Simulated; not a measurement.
Cell and atoms of liquid or glassy (it is in mid-quench) Zr₂₀O₄₂Si: The frame is taken from the quench, at a set temperature of 2392 K (mean kinetic temperature of the ramp that ends there 2637 K), run with the CHGNet potential and a short-range wall. O atoms were pushed apart under 1.9 Å during the dynamics, to hinder bonds among them. The volume is set by the preparation, not predicted. It is a model cell: composition and starting density were chosen by hand, and all elements were melted together. The stretch lasted under a few ps.

```yaml
crystal:
  lattice:
    - [9.34305, 0.00000, 0.00000]
    - [0.00000, 9.34305, 0.00000]
    - [0.00000, 0.00000, 9.34305]
  atoms:
    - { symbol: Zr, position: [0.86475, 0.76701, 0.45912] }
    - { symbol: Zr, position: [0.80241, 0.42242, 0.31210] }
    - { symbol: Zr, position: [0.96221, 0.93642, 0.99506] }
    - { symbol: Zr, position: [0.67689, 0.67753, 0.73205] }
    - { symbol: Zr, position: [0.20402, 0.19713, 0.88840] }
    - { symbol: Zr, position: [0.77560, 0.67460, 0.07828] }
    - { symbol: Zr, position: [0.69007, 0.03987, 0.29269] }
    - { symbol: Zr, position: [0.26830, 0.72045, 0.58091] }
    - { symbol: Zr, position: [0.13382, 0.32979, 0.48344] }
    - { symbol: Zr, position: [0.38639, 0.29057, 0.23887] }
    - { symbol: Zr, position: [0.32562, 0.81962, 0.88120] }
    - { symbol: Zr, position: [0.24083, 0.94062, 0.25372] }
    - { symbol: Zr, position: [0.51333, 0.72919, 0.28327] }
    - { symbol: Zr, position: [0.45431, 0.49587, 0.92587] }
    - { symbol: Zr, position: [0.11915, 0.58768, 0.13039] }
    - { symbol: Zr, position: [0.39364, 0.08764, 0.59264] }
    - { symbol: Zr, position: [0.85481, 0.30317, 0.97123] }
    - { symbol: Zr, position: [0.85637, 0.11422, 0.63641] }
    - { symbol: Zr, position: [0.56423, 0.41618, 0.56445] }
    - { symbol: Zr, position: [0.01005, 0.54646, 0.76511] }
    - { symbol: O, position: [0.36424, 0.33479, 0.50743] }
    - { symbol: O, position: [0.80620, 0.20045, 0.34660] }
    - { symbol: O, position: [0.14602, 0.35847, 0.26908] }
    - { symbol: O, position: [0.09723, 0.79647, 0.16201] }
    - { symbol: O, position: [0.79018, 0.95589, 0.46549] }
    - { symbol: O, position: [0.92896, 0.61925, 0.24246] }
    - { symbol: O, position: [0.27496, 0.11978, 0.14589] }
    - { symbol: O, position: [0.28136, 0.35773, 0.98822] }
    - { symbol: O, position: [0.15594, 0.98215, 0.94591] }
    - { symbol: O, position: [0.98391, 0.06969, 0.80659] }
    - { symbol: O, position: [0.48217, 0.68947, 0.82067] }
    - { symbol: O, position: [0.02328, 0.13082, 0.52014] }
    - { symbol: O, position: [0.53304, 0.32056, 0.03242] }
    - { symbol: O, position: [0.71154, 0.18346, 0.86098] }
    - { symbol: O, position: [0.03799, 0.35579, 0.85703] }
    - { symbol: O, position: [0.95688, 0.18074, 0.08595] }
    - { symbol: O, position: [0.83164, 0.95859, 0.14066] }
    - { symbol: O, position: [0.22256, 0.53500, 0.67081] }
    - { symbol: O, position: [0.96535, 0.60320, 0.97541] }
    - { symbol: O, position: [0.44402, 0.07354, 0.91929] }
    - { symbol: O, position: [0.59905, 0.59243, 0.08268] }
    - { symbol: O, position: [0.87401, 0.72575, 0.66235] }
    - { symbol: O, position: [0.23157, 0.19251, 0.68609] }
    - { symbol: O, position: [0.32889, 0.89675, 0.66622] }
    - { symbol: O, position: [0.49081, 0.60926, 0.59645] }
    - { symbol: O, position: [0.98357, 0.44281, 0.57826] }
    - { symbol: O, position: [0.41438, 0.87831, 0.14144] }
    - { symbol: O, position: [0.74452, 0.83509, 0.89827] }
    - { symbol: O, position: [0.70001, 0.80736, 0.27580] }
    - { symbol: O, position: [0.39390, 0.85685, 0.42043] }
    - { symbol: O, position: [0.74086, 0.58657, 0.49245] }
    - { symbol: O, position: [0.08418, 0.76040, 0.48443] }
    - { symbol: O, position: [0.26444, 0.08432, 0.41541] }
    - { symbol: O, position: [0.48179, 0.09967, 0.27751] }
    - { symbol: O, position: [0.11006, 0.73834, 0.81535] }
    - { symbol: O, position: [0.74800, 0.48077, 0.81910] }
    - { symbol: O, position: [0.47486, 0.30568, 0.77465] }
    - { symbol: O, position: [0.57900, 0.44848, 0.31983] }
    - { symbol: O, position: [0.28215, 0.63764, 0.98863] }
    - { symbol: O, position: [0.35277, 0.55925, 0.23574] }
    - { symbol: O, position: [0.61974, 0.19114, 0.53788] }
    - { symbol: O, position: [0.78185, 0.43693, 0.12408] }
    - { symbol: Si, position: [0.56103, 0.22164, 0.90325] }
```

These are PBE, scalar-relativistic without spin-orbit coupling (plane waves to 420 eV, PAW) values and carry that method's errors. Sampling: the zone centre alone; Fermi-Dirac width 0.1 eV; no spin polarisation.

**Question.** What static pressure (without the ions' kinetic part) does the frame have on this sampling and cutoff?

**Answer.** 3.75 GPa

**Question.** Give the DFT forces beside those of the CHGNet potential, and the mean absolute difference of the components.

**Answer.** 
```json
[
 {"atom": "Zr1", "Fx": "3.49", "Fy": "-3.39", "Fz": "-2.15", "Fx CHGNet": "3.07", "Fy CHGNet": "-3.35", "Fz CHGNet": "-2.14"},
 {"atom": "Zr2", "Fx": "-0.47", "Fy": "-0.93", "Fz": "5.44", "Fx CHGNet": "-0.05", "Fy CHGNet": "-0.56", "Fz CHGNet": "6.95"},
 {"atom": "Zr3", "Fx": "0.63", "Fy": "0.24", "Fz": "-3.79", "Fx CHGNet": "0.46", "Fy CHGNet": "-0.54", "Fz CHGNet": "-3.85"},
 {"atom": "Zr4", "Fx": "2.17", "Fy": "-0.27", "Fz": "-0.05", "Fx CHGNet": "2.04", "Fy CHGNet": "-0.11", "Fz CHGNet": "-0.24"},
 {"atom": "Zr5", "Fx": "-1.23", "Fy": "-2.68", "Fz": "2.30", "Fx CHGNet": "-1.49", "Fy CHGNet": "-3.04", "Fz CHGNet": "2.03"},
 {"atom": "Zr6", "Fx": "2.71", "Fy": "2.16", "Fz": "-0.62", "Fx CHGNet": "3.84", "Fy CHGNet": "3.05", "Fz CHGNet": "-0.56"},
 {"atom": "Zr7", "Fx": "-0.43", "Fy": "1.41", "Fz": "-0.36", "Fx CHGNet": "-0.65", "Fy CHGNet": "0.73", "Fz CHGNet": "-0.92"},
 {"atom": "Zr8", "Fx": "-1.60", "Fy": "-2.09", "Fz": "-2.04", "Fx CHGNet": "-1.05", "Fy CHGNet": "-2.15", "Fz CHGNet": "-2.28"},
 {"atom": "Zr9", "Fx": "1.83", "Fy": "-2.43", "Fz": "1.00", "Fx CHGNet": "1.73", "Fy CHGNet": "-1.99", "Fz CHGNet": "0.97"},
 {"atom": "Zr10", "Fx": "-1.86", "Fy": "-0.52", "Fz": "-0.54", "Fx CHGNet": "-1.93", "Fy CHGNet": "0.42", "Fz CHGNet": "-0.65"},
 {"atom": "Zr11", "Fx": "-3.27", "Fy": "2.93", "Fz": "3.62", "Fx CHGNet": "-3.13", "Fy CHGNet": "3.17", "Fz CHGNet": "3.29"},
 {"atom": "Zr12", "Fx": "2.35", "Fy": "2.17", "Fz": "-0.55", "Fx CHGNet": "1.73", "Fy CHGNet": "1.47", "Fz CHGNet": "0.03"},
 {"atom": "Zr13", "Fx": "-6.59", "Fy": "-2.76", "Fz": "-0.85", "Fx CHGNet": "-6.55", "Fy CHGNet": "-2.59", "Fz CHGNet": "-0.56"},
 {"atom": "Zr14", "Fx": "-3.61", "Fy": "0.36", "Fz": "2.11", "Fx CHGNet": "-2.86", "Fy CHGNet": "0.29", "Fz CHGNet": "1.86"},
 {"atom": "Zr15", "Fx": "2.72", "Fy": "-1.04", "Fz": "1.62", "Fx CHGNet": "2.69", "Fy CHGNet": "-1.79", "Fz CHGNet": "1.32"},
 {"atom": "Zr16", "Fx": "-1.04", "Fy": "2.57", "Fz": "-2.94", "Fx CHGNet": "-0.12", "Fy CHGNet": "2.36", "Fz CHGNet": "-2.89"},
 {"atom": "Zr17", "Fx": "2.20", "Fy": "0.48", "Fz": "-0.55", "Fx CHGNet": "1.70", "Fy CHGNet": "0.87", "Fz CHGNet": "-1.01"},
 {"atom": "Zr18", "Fx": "1.58", "Fy": "-0.58", "Fz": "-1.35", "Fx CHGNet": "0.66", "Fy CHGNet": "-0.52", "Fz CHGNet": "-1.23"},
 {"atom": "Zr19", "Fx": "-1.93", "Fy": "-2.41", "Fz": "-2.68", "Fx CHGNet": "-1.32", "Fy CHGNet": "-1.98", "Fz CHGNet": "-2.21"},
 {"atom": "Zr20", "Fx": "2.09", "Fy": "2.69", "Fz": "-1.38", "Fx CHGNet": "1.46", "Fy CHGNet": "2.65", "Fz CHGNet": "-1.26"},
 {"atom": "O21", "Fx": "1.10", "Fy": "0.27", "Fz": "-1.75", "Fx CHGNet": "1.01", "Fy CHGNet": "0.02", "Fz CHGNet": "-1.99"},
 {"atom": "O22", "Fx": "0.41", "Fy": "2.78", "Fz": "-1.01", "Fx CHGNet": "0.76", "Fy CHGNet": "3.17", "Fz CHGNet": "-0.72"},
 {"atom": "O23", "Fx": "-0.31", "Fy": "1.22", "Fz": "1.36", "Fx CHGNet": "0.06", "Fy CHGNet": "0.95", "Fz CHGNet": "0.91"},
 {"atom": "O24", "Fx": "0.18", "Fy": "1.29", "Fz": "-0.38", "Fx CHGNet": "0.01", "Fy CHGNet": "1.83", "Fz CHGNet": "-0.66"},
 {"atom": "O25", "Fx": "-0.36", "Fy": "1.52", "Fz": "3.29", "Fx CHGNet": "-0.26", "Fy CHGNet": "2.09", "Fz CHGNet": "3.20"},
 {"atom": "O26", "Fx": "-1.78", "Fy": "-0.65", "Fz": "2.48", "Fx CHGNet": "-1.92", "Fy CHGNet": "-0.60", "Fz CHGNet": "2.72"},
 {"atom": "O27", "Fx": "-1.56", "Fy": "1.52", "Fz": "-0.34", "Fx CHGNet": "-1.43", "Fy CHGNet": "1.53", "Fz CHGNet": "-0.63"},
 {"atom": "O28", "Fx": "1.22", "Fy": "2.48", "Fz": "1.22", "Fx CHGNet": "1.23", "Fy CHGNet": "2.83", "Fz CHGNet": "1.46"},
 {"atom": "O29", "Fx": "4.14", "Fy": "-0.58", "Fz": "0.67", "Fx CHGNet": "4.70", "Fy CHGNet": "-0.40", "Fz CHGNet": "0.87"},
 {"atom": "O30", "Fx": "-3.25", "Fy": "0.92", "Fz": "-1.48", "Fx CHGNet": "-3.30", "Fy CHGNet": "0.78", "Fz CHGNet": "-1.28"},
 {"atom": "O31", "Fx": "0.21", "Fy": "0.65", "Fz": "1.46", "Fx CHGNet": "0.16", "Fy CHGNet": "0.72", "Fz CHGNet": "1.51"},
 {"atom": "O32", "Fx": "-1.80", "Fy": "1.69", "Fz": "0.80", "Fx CHGNet": "-1.39", "Fy CHGNet": "1.44", "Fz CHGNet": "0.20"},
 {"atom": "O33", "Fx": "1.54", "Fy": "1.09", "Fz": "3.79", "Fx CHGNet": "1.27", "Fy CHGNet": "1.12", "Fz CHGNet": "4.50"},
 {"atom": "O34", "Fx": "4.69", "Fy": "-1.65", "Fz": "-1.63", "Fx CHGNet": "4.77", "Fy CHGNet": "-1.95", "Fz CHGNet": "-1.91"},
 {"atom": "O35", "Fx": "-1.04", "Fy": "-0.79", "Fz": "0.37", "Fx CHGNet": "-0.58", "Fy CHGNet": "-1.11", "Fz CHGNet": "0.55"},
 {"atom": "O36", "Fx": "0.59", "Fy": "-0.78", "Fz": "-0.68", "Fx CHGNet": "1.01", "Fy CHGNet": "-1.01", "Fz CHGNet": "-0.35"},
 {"atom": "O37", "Fx": "-1.61", "Fy": "0.22", "Fz": "1.65", "Fx CHGNet": "-2.28", "Fy CHGNet": "0.49", "Fz CHGNet": "2.62"},
 {"atom": "O38", "Fx": "-0.57", "Fy": "-0.64", "Fz": "-0.01", "Fx CHGNet": "-0.48", "Fy CHGNet": "-0.92", "Fz CHGNet": "0.34"},
 {"atom": "O39", "Fx": "-1.04", "Fy": "-0.33", "Fz": "0.98", "Fx CHGNet": "-1.32", "Fy CHGNet": "-0.57", "Fz CHGNet": "1.10"},
 {"atom": "O40", "Fx": "1.03", "Fy": "1.42", "Fz": "-2.01", "Fx CHGNet": "0.85", "Fy CHGNet": "1.46", "Fz CHGNet": "-1.94"},
 {"atom": "O41", "Fx": "-3.57", "Fy": "0.89", "Fz": "-0.98", "Fx CHGNet": "-4.89", "Fy CHGNet": "0.26", "Fz CHGNet": "-1.21"},
 {"atom": "O42", "Fx": "-0.04", "Fy": "0.77", "Fz": "1.58", "Fx CHGNet": "0.09", "Fy CHGNet": "0.40", "Fz CHGNet": "1.84"},
 {"atom": "O43", "Fx": "0.65", "Fy": "-0.36", "Fz": "-0.98", "Fx CHGNet": "0.53", "Fy CHGNet": "-0.19", "Fz CHGNet": "-1.41"},
 {"atom": "O44", "Fx": "0.91", "Fy": "1.27", "Fz": "3.11", "Fx CHGNet": "0.35", "Fy CHGNet": "1.51", "Fz CHGNet": "3.44"},
 {"atom": "O45", "Fx": "0.21", "Fy": "0.61", "Fz": "-0.90", "Fx CHGNet": "-0.01", "Fy CHGNet": "0.84", "Fz CHGNet": "-1.00"},
 {"atom": "O46", "Fx": "-1.39", "Fy": "-1.30", "Fz": "-2.06", "Fx CHGNet": "-1.43", "Fy CHGNet": "-1.16", "Fz CHGNet": "-2.02"},
 {"atom": "O47", "Fx": "0.59", "Fy": "-3.09", "Fz": "-0.27", "Fx CHGNet": "0.75", "Fy CHGNet": "-3.39", "Fz CHGNet": "-0.69"},
 {"atom": "O48", "Fx": "0.47", "Fy": "-2.59", "Fz": "0.17", "Fx CHGNet": "0.60", "Fy CHGNet": "-2.20", "Fz CHGNet": "0.36"},
 {"atom": "O49", "Fx": "1.10", "Fy": "-1.65", "Fz": "0.15", "Fx CHGNet": "1.76", "Fy CHGNet": "-1.55", "Fz CHGNet": "-0.13"},
 {"atom": "O50", "Fx": "0.81", "Fy": "-2.34", "Fz": "-0.70", "Fx CHGNet": "0.70", "Fy CHGNet": "-2.45", "Fz CHGNet": "-0.76"},
 {"atom": "O51", "Fx": "-0.79", "Fy": "-1.00", "Fz": "-0.28", "Fx CHGNet": "-0.85", "Fy CHGNet": "-1.41", "Fz CHGNet": "-0.58"},
 {"atom": "O52", "Fx": "0.30", "Fy": "0.29", "Fz": "-0.93", "Fx CHGNet": "0.28", "Fy CHGNet": "0.50", "Fz CHGNet": "-1.11"},
 {"atom": "O53", "Fx": "-0.19", "Fy": "1.26", "Fz": "2.41", "Fx CHGNet": "-0.31", "Fy CHGNet": "1.35", "Fz CHGNet": "2.21"},
 {"atom": "O54", "Fx": "3.73", "Fy": "1.63", "Fz": "0.48", "Fx CHGNet": "3.42", "Fy CHGNet": "1.46", "Fz CHGNet": "0.57"},
 {"atom": "O55", "Fx": "2.03", "Fy": "1.20", "Fz": "-1.45", "Fx CHGNet": "2.35", "Fy CHGNet": "1.92", "Fz CHGNet": "-1.22"},
 {"atom": "O56", "Fx": "-1.44", "Fy": "2.27", "Fz": "-1.23", "Fx CHGNet": "-0.98", "Fy CHGNet": "1.63", "Fz CHGNet": "-0.90"},
 {"atom": "O57", "Fx": "0.93", "Fy": "2.64", "Fz": "-0.92", "Fx CHGNet": "0.81", "Fy CHGNet": "2.48", "Fz CHGNet": "-1.23"},
 {"atom": "O58", "Fx": "1.29", "Fy": "-1.52", "Fz": "1.87", "Fx CHGNet": "0.87", "Fy CHGNet": "-1.45", "Fz CHGNet": "1.87"},
 {"atom": "O59", "Fx": "1.15", "Fy": "-0.51", "Fz": "-0.73", "Fx CHGNet": "1.08", "Fy CHGNet": "-0.57", "Fz CHGNet": "-0.61"},
 {"atom": "O60", "Fx": "-0.69", "Fy": "0.62", "Fz": "0.48", "Fx CHGNet": "-0.49", "Fy CHGNet": "0.59", "Fz CHGNet": "0.43"},
 {"atom": "O61", "Fx": "-0.11", "Fy": "-0.46", "Fz": "2.03", "Fx CHGNet": "-0.25", "Fy CHGNet": "-0.65", "Fz CHGNet": "1.76"},
 {"atom": "O62", "Fx": "0.44", "Fy": "-0.53", "Fz": "-4.18", "Fx CHGNet": "0.25", "Fy CHGNet": "-0.59", "Fz CHGNet": "-5.42"},
 {"atom": "Si63", "Fx": "-7.89", "Fy": "-5.67", "Fz": "-1.73", "Fx CHGNet": "-7.70", "Fy CHGNet": "-5.63", "Fz CHGNet": "-1.34"}
]
```
(forces in eV/Å)
Mean absolute difference 0.296 eV/Å against an r.m.s. DFT component of 1.96 eV/Å.
